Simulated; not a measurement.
**WC, point defects**

The parent structure is a 20-atom supercell of WC (space group P-6m2, No. 187; a = 2.922 Å, c = 2.847 Å) at its relaxed geometry.

One neutral defect a cell, atoms relaxed at fixed cell.

Level of theory: PBE, spin-orbit coupling left out, earlier PAW set.

| case | largest displacement of a host atom from its site in the perfect cell | pressure |
|---|---|---|
| perfect supercell | – | 0.0 GPa |
| W on a C site (antisite) | 0.30 Å | 32.3 GPa |
| Pb on a C site, unshaken start | 0.24 Å | 40.7 GPa |
| H interstitial (started 1.83 Å from the nearest host atom) | 0.06 Å | 4.0 GPa |

In so small a cell the defect repeats every few ångströms: this is an ordered compound, not a dilute defect. The Pb cell started with every atom exactly on its site, but the shape of the supercell leaves it no symmetry (P1) that could hold the atoms in place; the other two defects started slightly shaken. The final runs are not spin-polarised.
